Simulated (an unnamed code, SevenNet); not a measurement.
**Elastic constant C13 of white tin (β-Sn): levels of theory against measurement**

Reference value: 44 GPa (measured, temperature not stated, no zero-point or thermal correction; as tabulated in Blaschke (2018), arXiv:1804.01586).

| level (code) | value (GPa) | cell (Å³/atom) | difference (%) |
|---|---|---|---|
| SevenNet-l3i5 | 30.3 | 28.37 | -31 |
| LDA (unnamed code) | 38.1 | 26.17 | -13.4 |
| PBE (unnamed code) | 30.2 | 28.41 | -31 |
| PBE-D3(BJ) (unnamed code) | 32.3 | 27.21 | -27 |
| r²SCAN (unnamed code) | 37.8 | 27.05 | -14.1 |

Once the reference is moved by up to 10.0 % (a margin picked here for doubts on the reference and the settings, and for temperature and zero-point motion) and values within 1.7 % count as equal, the nearest can be LDA (-13.4 %) or r²SCAN (-14.1 %). By the same margin the farthest can be PBE (-31 %) or SevenNet-l3i5 (-31 %). All 5 levels lie below this reference. Published measurements of C13 in white tin disagree by more than this margin, and some lie well below 44 GPa, so the size and even the sign of a difference can hang on the measurement chosen.

The reference isn't brought to a static lattice, while the calculations are for one, so the differences are not the levels' errors alone.  PBE-D3(BJ): the dispersion coefficients are held fixed in the derivatives. Values are at the level's own equilibrium cell; r²SCAN at the measured cell. Cutoffs differ between the levels. The unnamed code's density-functional and Hartree–Fock values are scalar-relativistic unless marked +SOC, with PAW data made under PBE.

Machine-learned potentials (SevenNet-l3i5) are trained on DFT data: a solid inside that data is no test of them.

Differences are worked out from the printed values.

The unnamed code is an electronic-structure program.
